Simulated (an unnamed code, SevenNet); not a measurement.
How the bulk modulus B0 of zinc-blende InN (metastable phase) moves with the method

No measured value is used here.

```csv
level (code),value (GPa),cell (Å³/atom)
SevenNet-l3i5,126,16.18
LDA (unnamed code),146,15.07
PBE (unnamed code),122,16.09
PBE+SOC (unnamed code),122,16.07
PBEsol+SOC (unnamed code),136,15.49
r²SCAN (unnamed code),140,15.62
HSE06 (unnamed code),144,15.47
PBE0 (unnamed code),145,15.46
Hartree–Fock (unnamed code),163,15.53
```

LDA, PBE, PBE+SOC, PBEsol+SOC, r²SCAN: the gap of the solid is closed in this run. Each level is taken at its own relaxed cell. Cutoffs and k meshes differ between the levels. The unnamed code's density-functional and Hartree–Fock values are scalar-relativistic unless marked +SOC, with PAW data made under PBE.

Machine-learned potentials (SevenNet-l3i5) are trained on DFT data: a solid inside that data is no test of them.

The unnamed code is a quantum-chemistry and plane-wave program.
